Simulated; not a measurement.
Output of an unnamed-code run (abridged):

```
WARN basis.ecutwfc = 420 eV, the default
WARN dft: RAYON_NUM_THREADS=1 ignored (pool sized by the plan → 1); use --threads N
Pseudopotentials: kind: paw
Pseudopotential: Fe, paw, valence charge 16
Pseudopotential: N, paw, valence charge 5
Crystal: 5 atoms, lattice volume = 49.579 Å³
Basis set: ecut = 420 eV, 949 PW (Γ), exchange–correlation on 50×50×50 points (8 copies of the dense FFT grid, shifted against one another)
Bands: 51, of which v1, the nominal top of the filled ones, is band 35 counted from 1 (34 counted from 0)
Symmetry: 48 space group operations
Space group: Pm-3m (ITA 221), of the structure as read, at distance tolerance 3.7e-5 Å
Magnetic group: BNS 221.92 (UNI 1594), of the structure as read, at distance tolerance 3.7e-5 Å
k-points: 20 of 343
PAW frozen core: Fe, regenerated for the run's functional, and the local potential with it
PAW frozen core: N, regenerated for the run's functional, and the local potential with it
Initial density: superposition of atomic densities (chi_scale 0.1, normalization cell, long waves kept (reshape's long-wave potential 0.01 eV rms))
Starting moments: Σ|m| = 16 μB on 4 of 5 sites
Initial wavefunctions: pseudopotential atomic-orbital guess
Eigensolver: davidson
Functional: x = pbesol(κ = 0.804, μ = 0.12345679012345678), c = pbesol(β = 0.046)
SCF iter   1: F=—  HF=-18172.981824 eV  |F-HF|=—  |Δ(HF+E_count)|=         —  Δρ=1.75e-1 (↑1.75e-1 ↓1.07e-1)  dr2=3.83e0  dr2_m=8.53e0  M=9.593 μB ∫|m|=9.763 μB  β_m=0.30  ethr=3.10e-3  ⟨swp⟩=6.0  Hψ=6880  notcnv=0  defer=12
Mixer restart at iter 1: flushing history
all-band conjugate gradients solve this SCF's bands
preconditioner: auto → Kerker (q_TF=auto, 2.883 Å⁻¹)
spin=Collinear: Kerker preconditioning applied to the charge; magnetization (m = ρ↑ − ρ↓) channel mixes plain (no charge-response kernel on spin).
SCF iter   2: F=—  HF=-18171.588415 eV  |F-HF|=—  |Δ(HF+E_count)|=    1.39e0  Δρ=9.63e-2 (↑9.63e-2 ↓8.46e-2)  dr2=3.80e-1  dr2_m=3.63e0  M=9.739 μB ∫|m|=9.934 μB  β_m=0.51  ethr=3.10e-3  ⟨swp⟩=2.9  Hψ=3249  notcnv=0  defer=167
SCF iter   3: F=—  HF=-18174.008917 eV  |F-HF|=—  |Δ(HF+E_count)|=    2.42e0  Δρ=5.71e-2 (↑5.71e-2 ↓4.86e-2)  dr2=1.45e-1  dr2_m=1.24e0  M=8.875 μB ∫|m|=9.136 μB  β_m=0.65  ethr=5.51e-4  ⟨swp⟩=3.0  Hψ=4068  notcnv=0  defer=168
SCF iter   4: F=—  HF=-18174.500511 eV  |F-HF|=—  |Δ(HF+E_count)|=   4.92e-1  Δρ=3.58e-2 (↑1.58e-2 ↓3.58e-2)  dr2=3.42e-1  dr2_m=2.77e-1  M=8.059 μB ∫|m|=8.374 μB  β_m=0.83  ethr=2.11e-4  ⟨swp⟩=2.4  Hψ=3704  notcnv=0  defer=192
SCF iter   5: F=—  HF=-18174.478479 eV  |F-HF|=—  |Δ(HF+E_count)|=   2.20e-2  Δρ=1.66e-2 (↑1.66e-2 ↓1.32e-2)  dr2=3.19e-2  dr2_m=8.74e-2  M=7.695 μB ∫|m|=8.008 μB  β_m=0.91  ethr=2.11e-4  ⟨swp⟩=2.8  Hψ=3983  notcnv=0  defer=195
SCF iter   6: F=—  HF=-18174.500750 eV  |F-HF|=—  |Δ(HF+E_count)|=   2.23e-2  Δρ=1.59e-2 (↑1.59e-2 ↓5.48e-3)  dr2=1.43e-1  dr2_m=1.43e-2  M=7.331 μB ∫|m|=7.614 μB  β_m=0.76  ethr=4.62e-5  ⟨swp⟩=2.5  Hψ=4131  notcnv=0  defer=203
SCF iter   7: F=—  HF=-18174.458036 eV  |F-HF|=—  |Δ(HF+E_count)|=   4.27e-2  Δρ=3.30e-3 (↑3.20e-3 ↓3.30e-3)  dr2=1.25e-2  dr2_m=8.64e-4  M=7.496 μB ∫|m|=7.787 μB  β_m=0.87  ethr=4.62e-5  ⟨swp⟩=2.0  Hψ=3916  notcnv=0  defer=203
SCF iter   8: F=—  HF=-18174.462001 eV  |F-HF|=—  |Δ(HF+E_count)|=   3.96e-3  Δρ=1.83e-3 (↑1.53e-3 ↓1.83e-3)  dr2=4.10e-3  dr2_m=3.24e-4  M=7.538 μB ∫|m|=7.831 μB  β_m=0.94  ethr=1.81e-5  ⟨swp⟩=1.7  Hψ=2377  notcnv=0  defer=198
SCF iter   9: F=—  HF=-18174.462159 eV  |F-HF|=—  |Δ(HF+E_count)|=   1.59e-4  Δρ=7.61e-4 (↑3.90e-4 ↓7.61e-4)  dr2=4.23e-4  dr2_m=4.58e-5  M=7.535 μB ∫|m|=7.826 μB  β_m=0.97  ethr=5.94e-6  ⟨swp⟩=1.5  Hψ=2275  notcnv=0  defer=198
SCF iter  10: F=—  HF=-18174.462223 eV  |F-HF|=—  |Δ(HF+E_count)|=   6.32e-5  Δρ=3.06e-4 (↑1.45e-4 ↓3.06e-4)  dr2=6.57e-5  dr2_m=5.96e-6  M=7.550 μB ∫|m|=7.842 μB  β_m=0.98  ethr=6.14e-7  ⟨swp⟩=2.1  Hψ=2749  notcnv=0  defer=198
SCF iter  11: F=—  HF=-18174.462349 eV  |F-HF|=—  |Δ(HF+E_count)|=   1.27e-4  Δρ=1.21e-4 (↑1.21e-4 ↓7.24e-5)  dr2=1.49e-5  dr2_m=8.53e-7  M=7.549 μB ∫|m|=7.840 μB  β_m=0.90  ethr=9.52e-8  ⟨swp⟩=2.2  Hψ=2990  notcnv=0  defer=198
SCF iter  12: F=—  HF=-18174.462347 eV  |F-HF|=—  |Δ(HF+E_count)|=   2.38e-6  Δρ=3.23e-5 (↑1.78e-5 ↓3.23e-5)  dr2=7.44e-7  dr2_m=5.31e-8  M=7.550 μB ∫|m|=7.841 μB  β_m=0.95  ethr=2.16e-8  ⟨swp⟩=2.3  Hψ=2885  notcnv=0  defer=198
SCF iter  13: F=—  HF=-18174.462347 eV  |F-HF|=—  |Δ(HF+E_count)|=   1.14e-7  Δρ=4.03e-6 (↑4.03e-6 ↓3.22e-6)  dr2=1.10e-8  dr2_m=2.09e-9  M=7.550 μB ∫|m|=7.841 μB  β_m=0.97  ethr=1.08e-9  ⟨swp⟩=2.1  Hψ=2827  notcnv=0  defer=198
SCF iter  14: F=-18174.462347 eV  HF=-18174.462347 eV  |F-HF|=1.77e-8  |Δ(HF+E_count)|=   1.11e-9  Δρ=4.10e-6 (↑1.42e-6 ↓4.10e-6)  dr2=1.75e-8  dr2_m=9.77e-10  M=7.550 μB ∫|m|=7.841 μB  ethr=1.60e-11  ⟨swp⟩=7.7  Hψ=9063  notcnv=0
SCF 1 converged in 14 iterations: F = -18174.462347 eV  dr2 = 1.75e-8
SCF converged after 14 iterations
Magnetization: 7.5500 μB (38.2750 up, 30.7250 down)
Absolute magnetization: 7.8413 μB (∫|ρ↑−ρ↓|, with the PAW one-centre terms)
Spin contamination: 0.0831 ħ² per cell (⟨S²⟩ above its minimum at these occupations)
Per-site moments (μB) at R_I (Å): [(1.4380575215178837, 0.7576944375), (1.4380575215178826, 0.7576944375), (1.4380575215178828, 0.7576944375), (2.9475284008632934, 1.0715417496471535), (-0.007170812059163733, 0.7576944375)]
Free energy (F): -18174.462347 eV
Harris-Foulkes:  -18174.462347 eV  (|F-HF|=1.77e-8)
Internal energy: -18174.279656 eV  (E = F + TS)
E sigma→0 (E₀):  -18174.371001 eV
Entropy (-TS):   -0.182691 eV (-36.538 meV/atom)
Fermi energy:    18.702927 eV
--- Per-component energies (eV) ---
  E_band       = -816.931050
  E_kinetic    = 1459.205715
  E_local      = -8739.416178  (includes V_loc(G=0)·N_el)
  E_nonlocal   = 1203.073188
  E_hartree    = 3610.888535
  E_xc         = -500.640717
  E_vxc        = -644.937463  (∫ρ·V_xc dr)
  E_paw        = -5526.129712  (= ΣΔE_a)
  E_vpaw       = -1316.628503  (= ΣTr[D̂ρ^β])
  E_aug_tail   = -0.003138  (compensation charges beyond the density's cutoff)
  E_ewald      = -9682.002256
  E_core_change = 0.744907  (= ΣΔE_core)
  E_smearing   = -0.182691  (= −TS)
  E_closure    = 0.000000  (closes the sum)
  Σ components = -18174.462347   (vs F -18174.462347, Δ=0.00e0)
--- Forces (eV/Å), atoms counted from 1 ---
  atom   1  Fe     0.00000000    -0.00000000     0.00000000
   [... zero for the other atoms too ...]
  max |Σ_I F_I| component: 1.16e-28 eV/Å
--- Stress (GPa, compression-positive) ---
        3.161549       0.000000       0.000000
        0.000000       3.161549       0.000000
        0.000000       0.000000       3.161549
  P = ⅓ Tr σ = 3.1615 GPa (31.615 kbar)
  The stress holds the Pulay correction. Without it, at fixed plane waves, as pw.x and ABINIT print it: P = 2.9040 GPa
--- Band table (eV; the first three rows and the last of 40) ---
  k-point 0 ↑: bands = ["-69.6538", "-68.9761", "-68.9201", "-68.9201", "-35.8453", "-35.8453", "-35.8453", "-35.4870", "-35.4870", "-35.4870", "-34.9917", "-34.9917", "-34.9917", "-34.9869", "-34.9869", "-34.9869", "0.3409", "11.3270", "13.2525", [...]
  k-point 1 ↑: bands = ["-69.6537", "-68.9738", "-68.9226", "-68.9201", "-35.8436", "-35.8436", "-35.8430", "-35.4853", "-35.4853", "-35.4837", "-34.9946", "-34.9934", "-34.9934", "-34.9922", "-34.9887", "-34.9887", "0.4553", "11.3995", "12.6652", [...]
  k-point 2 ↑: bands = ["-69.6533", "-68.9674", "-68.9292", "-68.9200", "-35.8399", "-35.8399", "-35.8380", "-35.4812", "-35.4812", "-35.4756", "-35.0126", "-34.9979", "-34.9979", "-34.9932", "-34.9922", "-34.9922", "0.7324", "10.8805", "12.5246", [...]
  k-point 19 ↓: bands = ["-67.1101", "-67.1071", "-67.1071", "-66.2881", "-34.1363", "-33.7744", "-33.7744", "-33.2442", "-33.2442", "-33.2427", "-33.0276", "-33.0276", "-33.0261", "-32.5226", "-32.5193", "-32.5193", "2.4096", "10.0516", "10.0516", [...]
```

The structure:

```
CELL_PARAMETERS angstrom
      3.67367     0.00000     0.00000
      0.00000     3.67367     0.00000
      0.00000     0.00000     3.67367
ATOMIC_POSITIONS crystal
  Fe 0.00000 0.50000 0.50000
  Fe 0.50000 0.00000 0.50000
  Fe 0.50000 0.50000 0.00000
  Fe 0.00000 0.00000 0.00000
  N  0.50000 0.50000 0.50000
```
Moments meant for the start (each program seeds them in its own way; μB, in the order of the atoms Fe Fe Fe Fe N): 4.0 4.0 4.0 4.0 0.0.

**Question.** What input produced this log?

**Answer.** Other spellings and defaults could give the same log, and not every line can be read from it. The input that was run (DFT, PBEsol, plane waves, PAW files made with PBE):

Unnamed-code input:
```yaml
crystal:
  lattice:
    - [3.67367000, 0.00000000, 0.00000000]
    - [0.00000000, 3.67367000, 0.00000000]
    - [0.00000000, 0.00000000, 3.67367000]
  atoms:
    - { symbol: Fe, position_ang: [0.00000000, 1.83683500, 1.83683500], spin: 4.0 }
    - { symbol: Fe, position_ang: [1.83683500, 0.00000000, 1.83683500], spin: 4.0 }
    - { symbol: Fe, position_ang: [1.83683500, 1.83683500, 0.00000000], spin: 4.0 }
    - { symbol: Fe, position_ang: [0.00000000, 0.00000000, 0.00000000], spin: 4.0 }
    - { symbol: N, position_ang: [1.83683500, 1.83683500, 1.83683500] }
kpoints:
  mp_grid: { grid: [7, 7, 7] }
hamiltonian:
  xc: pbesol
  pseudopotentials: { paw: { folder: ./paw }, kind: paw }
magnetization:
  spin_polarized: true
scf:
  occupations: { method: fermi_dirac, width: 0.1 eV }
output:
  forces: true
  eigenvalues: true
  stress: true
```

The starting cell comes from a database of computed structures (which also holds hypothetical and non-ambient phases and stackings), without a prior relaxation at this level. The magnetic order is the one reached from the typed start; others were not searched systematically. With a pressure of about 3 GPa the cell is away from its equilibrium volume at this level. The unnamed code's pressure includes its estimate of the finite-basis (Pulay) stress.

The unnamed code is an electronic-structure program.
